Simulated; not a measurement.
The reference is AlP in the zinc blende structure (space group F-43m, No. 216; a = 5.4786 Å).

The other end (x = 1) is BP in the zinc blende structure (space group F-43m, No. 216): 11.67 Å³/atom, gap 1.41 eV.

Computed with DFT with r2SCAN, PAW potentials and a 500 eV plane-wave cutoff, no SOC.

One thing is altered: a fraction x = 0.25 of the Al sites is given to B, ordered in a cell of 8 atoms (starting symmetry Amm2) and fully relaxed.

Tabulated Pauling electronegativity and covalent radius: Al 1.61, 1.21 Å; B 2.04, 0.84 Å.

Starting cell:

```
Al3BP4
1.0
    0.00000    -2.63685    -2.63685
   -5.27369     2.63685    -2.63685
    5.27369     2.63685    -2.63685
P Al B
4 3 1
Direct
  0.50000   0.87500   0.12500
  0.00000   0.87500   0.62500
  0.00000   0.37500   0.12500
  0.50000   0.37500   0.62500
  0.00000   0.00000   0.00000
  0.50000   0.00000   0.50000
  0.50000   0.50000   0.00000
  0.00000   0.50000   0.50000
```

Q: What happens to the gap character?

A: The gap character (in this cell's own zone, which can be folded) comes out as direct at Γ.

Q: Estimate the effect on the deviation of the volume from the linear.

A: The deviation of the volume from the linear (Vegard-type) interpolation comes out as -0.3 %.

Q: What does the calculation give for the mixing energy after the change?

A: The mixing energy is +0.203 eV/atom.

Q: What happens to the mean first-shell distances?

A: The mean first-shell distances is Al–P 2.341 Å (end compound 2.372 Å), B–P 2.119 Å (end compound 1.964 Å).

These are small ordered cells, not random alloys; other orderings at the same x differ. Whether these cells are dynamically stable was not tested. Labels are those of the standard path for the cell's own space group.
